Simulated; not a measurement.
# Bare Os wire along [11-20], 19 atoms a period

These are PBE (plane waves to 420 eV, PAW) values and carry that method's errors. Mesh 1×1×22. No spin polarisation, so a magnetic state wasn't tested. It repeats along c; a and b span vacuum. An idealised model, cut from the bulk lattice. It keeps the symmetry and period of its start, so it need not be a minimum against all distortions. Values not marked SOC lack spin–orbit coupling.

period along the axis (19 atoms): 2.682 Å
largest distance between nuclei across the axis: 9.70 Å
energy over the bulk Os: +1134 meV/atom
PBE gap: none (under 0.01 eV)
work function (PBE): 4.93 eV

```
CELL_PARAMETERS angstrom
     21.00000     0.00000     0.00000
      0.00000    20.00000     0.00000
      0.00000     0.00000     2.68226
ATOMIC_POSITIONS crystal
  Os 0.27804 0.50000 0.00000
  Os 0.35054 0.39223 0.00000
  Os 0.35054 0.60777 0.00000
  Os 0.39117 0.28701 0.50000
  Os 0.38586 0.50000 0.50000
  Os 0.39117 0.71299 0.50000
  Os 0.46025 0.39101 0.50000
  Os 0.46025 0.60899 0.50000
  Os 0.50017 0.28564 0.00000
  Os 0.50144 0.50000 0.00000
  Os 0.50017 0.71436 0.00000
  Os 0.57642 0.39075 0.00000
  Os 0.57642 0.60925 0.00000
  Os 0.60780 0.28487 0.50000
  Os 0.61547 0.50000 0.50000
  Os 0.60780 0.71513 0.50000
  Os 0.68552 0.39556 0.50000
  Os 0.68552 0.60444 0.50000
  Os 0.72666 0.50000 0.00000
```
